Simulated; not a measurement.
Some atoms of an NVE trajectory of Pt (fcc), cell Pt32, with the crystal as the starting point, held near 4 GPa [in the run: it stayed crystalline; mean temperature 293 K (target 300 K); density 20.84 g/cm³, volume +3 % from the start crystal's]; time step 4.0 fs, velocity Verlet. Level of theory: PBE (plane waves, PAW). On the run's last frame a denser k-mesh moved the forces by 0.032 eV/Å rms, the static pressure by 0.37 GPa and the free energy by -2 meV/atom, which is about how far such values are converged.

| atom | mass (u) | x y z (Å) | v (Å/fs) | F (eV/Å) |
|---|---|---|---|---|
| Pt7 | 195.084 | 1.91460 -0.15657 5.92161 | -0.000156 -0.002754 -0.000377 | 0.0941 0.6091 0.4313 |
| Pt10 | 195.084 | 0.02574 5.84319 2.00691 | 0.001932 0.000214 -0.000870 | -0.4042 0.2206 0.0699 |
| Pt15 | 195.084 | 1.93262 3.81160 6.10147 | -0.001159 -0.002561 0.002095 | -0.3540 0.2037 -0.6839 |
| Pt16 | 195.084 | 1.93544 5.80777 4.10790 | 0.000028 0.001686 0.000440 | -0.0594 -0.3407 -0.8295 |
| Pt23 | 195.084 | 5.90832 -0.02139 5.97789 | -0.000560 -0.000066 0.001324 | -0.3049 -0.7589 -0.3915 |
| Pt30 | 195.084 | 3.87992 5.80640 5.93090 | 0.000510 0.000785 -0.002286 | 0.2640 0.4237 0.5690 |

Task: Give their positions one step later.

Result: x' = x + vΔt + FΔt²/(2m), with 1 eV/(Å·u) = 0.0096485 Å/fs².
| atom | x' y' z' (Å) |
|---|---|
| Pt7 | 1.91402 -0.16734 5.92028 |
| Pt10 | 0.03331 5.84413 2.00346 |
| Pt15 | 1.92785 3.80144 6.10958 |
| Pt16 | 1.93553 5.81438 4.10934 |
| Pt23 | 5.90595 -0.02195 5.98303 |
| Pt30 | 3.88206 5.80970 5.92198 |
